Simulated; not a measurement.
Terminations of the (113) surface of germanium, measured from the surface '1 pair of surface atoms bonded, H on every dangling bond'. Atoms come from or go to: B: alpha boron, Cl: ½ Cl2(g), Ge: germanium, H: ½ H2(g), P: black phosphorus, Si: silicon. ΔE is the energy of forming the row's surface from that one (negative: more stable at these reservoirs); the vacuum level's shift is aligned on the shared bottom. No zero-point or thermal terms. These are constructed structures in small cells; real faces may alloy, dewet or reconstruct in larger ones, and not all known structures of the face are among them. Slabs of about 14 Å with all that they carry, Fermi-Dirac smearing of 0.025 eV. Bottom of the slabs: built like the top, H on every dangling bond, free. Relaxed from the named starts with such symmetry as they have, on meshes of like density; energies extrapolated to zero smearing; no spin-orbit coupling, no U. Spin-polarised runs, if any, are marked in brackets, and their order is one that fits the cell; the others ran without spin. Where a second, spin-polarised start was run, the lower counts. A dash marks a value that is undefined for that row (no clear gap, or no work function of a gapped slab) or was not read reliably on its mesh.

All values below come from PBE (plane waves to 420 eV, PAW).

```
surface                                                                                                                                              atoms added per 1x1  ΔE per 1x1 (eV)  slab gap (eV)  shift of the vacuum level (eV)  work function (eV)
-------------------------------------------------------------------------------------------------------------------------------------------------  ---------------------  ---------------  -------------  ------------------------------  ------------------
1 pair of surface atoms bonded, H on a one-bond Ge at depth 0.4 Å, Cl on the other 3 dangling bonds                                                      +1.5 Cl, -1.5 H              [?]           0.77                            1.40                   –
1 pair of surface atoms bonded, Si on all surface atoms, no caps                                                                                      -2 Ge, -2 H, +2 Si             1.42           0.51                            0.31                   –
1 pair of surface atoms bonded, H on both atoms of one pair (paired Ge at depth 0.0 Å) alone                                                                        -1 H             0.58           0.28                            0.10                   –
1 pair of surface atoms bonded, P on one of 4 surface atoms, no caps [spin start, no net moment]                                                   -0.5 Ge, -2 H, +0.5 P             0.72              –                            0.08                4.27
1 pair of surface atoms bonded, Cl on both atoms of one pair (paired Ge at depth 0.0 Å), H elsewhere                                                         +1 Cl, -1 H              [?]           0.77                            1.07                   –
1 pair of surface atoms bonded, H on every dangling bond                                                                                                            none             0.00           0.75                            0.00                   –
1 pair of surface atoms bonded, H on all but both atoms of one pair (paired Ge at depth 0.0 Å)                                                                      -1 H              [?]           0.40                            0.01                   –
1 pair of surface atoms bonded, Si on all surface atoms, H on every dangling bond                                                                           -2 Ge, +2 Si            -0.15           0.76                           -0.02                   –
1 pair of surface atoms bonded, Si on the surface atoms and those under them, H on every dangling bond                                                      -4 Ge, +4 Si              [?]           0.86                            0.01                   –
1 pair of surface atoms bonded, Cl on 3 of 4 dangling bonds, none on a paired Ge at depth 0.0 Å [spin, 0.8 μB a cell]                                      +1.5 Cl, -2 H            -1.79              –                            1.43                6.01
unpaired: 0 pairs of surface atoms bonded, H on every dangling bond (two H of a GeH2 1.0 Å apart in z)                                                               +1 H             0.14           0.78                           -0.02                   –
1 pair of surface atoms bonded, B on one of 4 atoms under the surface, H on every dangling bond (1 B–Ge bonds formed) [spin start, no net moment]        +0.5 B, -0.5 Ge             0.79              –                            0.36                5.19
```

**Question.** Fill in the missing entries.

**Answer.** 
- 1 pair of surface atoms bonded, H on a one-bond Ge at depth 0.4 Å, Cl on the other 3 dangling bonds, ΔE per 1x1 (eV): -2.11
- 1 pair of surface atoms bonded, Cl on both atoms of one pair (paired Ge at depth 0.0 Å), H elsewhere, ΔE per 1x1 (eV): -1.46
- 1 pair of surface atoms bonded, H on all but both atoms of one pair (paired Ge at depth 0.0 Å), ΔE per 1x1 (eV): 0.53
- 1 pair of surface atoms bonded, Si on the surface atoms and those under them, H on every dangling bond, ΔE per 1x1 (eV): -0.04
